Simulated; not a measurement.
The reference is C in the graphite type structure (space group P6_3/mmc, No. 194; a = 2.4650 Å, c = 6.7305 Å; layered, stacked along the Cartesian z axis). Axes: x lies along a and z along c of the hexagonal cell.

Structures relaxed with plane-wave PAW DFT at the PBE-D3(BJ) level (unnamed code 420 eV), no spin-orbit coupling.

Base:

Simulated powder pattern, Mo Kα, λ = 0.71073 Å (kinematic, ideal powder, no thermal factors, no anomalous dispersion; the 14 strongest lines at most, above 2 %, up to 2θ = 40°):

| 2θ (°) | I/Imax (%) | hkl |
|---|---|---|
| 12.12 | 100 | (002) |
| 19.16 | 3.8 | (100) |
| 20.12 | 19 | (101) |
| 22.74 | 4.0 | (102) |
| 24.39 | 8.0 | (004) |
| 26.57 | 6.5 | (103) |
| 33.52 | 7.2 | (110) |
| 35.76 | 11 | (112) |
| 36.37 | 2.0 | (105) |

After one change:

Simulated powder pattern, Mo Kα, λ = 0.71073 Å (kinematic, ideal powder, no thermal factors, no anomalous dispersion; the 14 strongest lines at most, above 2 %, up to 2θ = 40°):

```json
[
 {"2θ (°)": "12.29", "I/Imax (%)": "100"},
 {"2θ (°)": "19.43", "I/Imax (%)": "3.8"},
 {"2θ (°)": "20.39", "I/Imax (%)": "19"},
 {"2θ (°)": "23.05", "I/Imax (%)": "3.9"},
 {"2θ (°)": "24.72", "I/Imax (%)": "7.9"},
 {"2θ (°)": "26.94", "I/Imax (%)": "6.4"},
 {"2θ (°)": "33.99", "I/Imax (%)": "7.1"},
 {"2θ (°)": "36.27", "I/Imax (%)": "11"}
]
```

### Question
Which of these changes matches the shifts?
A) isotropic strain −1.35 %
B) isotropic strain −5.16 %
C) uniaxial strain ε_zz = +0.28 %
D) biaxial strain +2.26 %, plane normal [001]

### Answer
A, isotropic strain −1.35 %. Its volume per atom is 8.50 Å³ against 8.85 Å³, and its space group is P6_3/mmc (No. 194).

Stability against distortions to lower symmetry was not tested. No other phases were tried; the real material may already have changed phase under such loads.
